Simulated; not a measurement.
Li on the 1x1 (100) surface of monoclinic ZrO2 (cut with top plane 2 O), one in a 1x1 cell, energies for each (28.2 Å²). Energies are against an atom of bcc Li, without zero-point or thermal terms; each row is named by its start. No converged result for: 2 more starts.

Host crystal: monoclinic ZrO2, with a band gap (PBE, scalar-relativistic without spin-orbit coupling).

Level of theory: PBE (plane waves to 420 eV, PAW).

Slab: 25 atoms, 9.4 Å thick at the start under the adsorbate (thin: gaps and levels are the slab's own); k 4x4x1, smearing 0.01 eV, dipole-corrected; 12 atoms held, the rest relaxed; each run with such symmetry as its start has; spin-polarised, no spin-orbit, no U, no dispersion correction.

A negative adsorption energy means that the adsorbate is more stable on the surface than in its reference. Starts that drift may end in the same place. Heights count from the host atoms within 0.3 Å of the top one. Near atoms are counted by distance alone: Li binds to the O atoms, not to the Zr. Moments of ungapped slabs depend on the mesh. The rows differ in moment too, so their small energy differences aren't those of the site alone.

```
starting site            E_ads (eV)  height (Å)  nearest host atom (Å)  near atoms  change of the vacuum step (eV)  lateral drift (Å)  moment (μB)
-----------------------  ----------  ----------  ---------------------  ----------  ------------------------------  -----------------  -----------
top O                         -0.56        0.98                 O 1.82  2 O + 3 Zr                           -1.90                1.3          0.5
over Zr at depth 1.1 Å        -0.56        0.98                 O 1.82  2 O + 3 Zr                           -1.89                1.8          0.5
hollow O-O-O                  -0.58        0.85                 O 1.84  2 O + 3 Zr                           -1.63                1.4          1.0
bridge O-O (span 5.4 Å)       -0.58        0.85                 O 1.84  2 O + 3 Zr                           -1.63                1.5          1.0
```
